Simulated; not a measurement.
# TlBr: energy against strain

TlBr (CsCl type, Pm-3m, 33.294 Å³/atom at rest) under an equal strain ε in the (001) plane with the normal axis free, as in a coherent film. PBE in a plane-wave DFT program (PAW, default set), 420 eV, 8×8×8 Γ-centred mesh, Fermi-Dirac smearing 0.05 eV; ions are relaxed within the symmetry of each cell.

Here s stands for strain and y for E less E0.

| strain (%) | E less E0 (meV/atom) |
|---|---|
| -3.00 | ? |
| -1.50 | 1.86 |
| -1.00 | 0.81 |
| -0.50 | 0.20 |
| 0.00 | 0.00 |
| 0.50 | 0.21 |
| 1.00 | 0.83 |
| 1.50 | 1.86 |

Problem. Fit y against s with a parabola, and predict the withheld value at s = -3.00.

Solution. Least squares gives y = -0.003 + 0.0036·s + 0.8271·s². Residuals (row less fit): 0.007, -0.010, -0.002, 0.003, 0.004, 0.002, -0.003; standard error 0.007 (degrees of freedom: 4). Twice the quadratic coefficient over the volume, 2 × 0.8271 meV × 10⁴ × 0.1602 / 33.294 Å³, is twice the biaxial elastic modulus of this plane = 80 ± 0.3 GPa. At the withheld row, y = -0.003 + 0.0036 × (-3.0) + 0.8271 × (-3.0)² = 7.430 meV/atom. The calculation gives 7.62 meV/atom, 0.190 meV/atom above the prediction (2.5 % of the range of y in the table). The row lies outside the fitted rows, so this is an extrapolation. From the scatter of the fitted rows alone, a prediction at this place has a standard error of 0.028 meV/atom, so the miss is 6.8 times that.

One order more, fitted to all 13 runs of the series, follows each within 0.01, so the miss is the next term of a smooth law. The primitive cell can neither tilt nor turn polar against its symmetry, as such crystals can under strain. Rows are the converged runs of the series near zero and its far end; series whose fitted rows scatter by over a few per cent of the range, as at a crossing or softening among them, aren't shown in this form. Most that stay on the fit to the last digits aren't either.
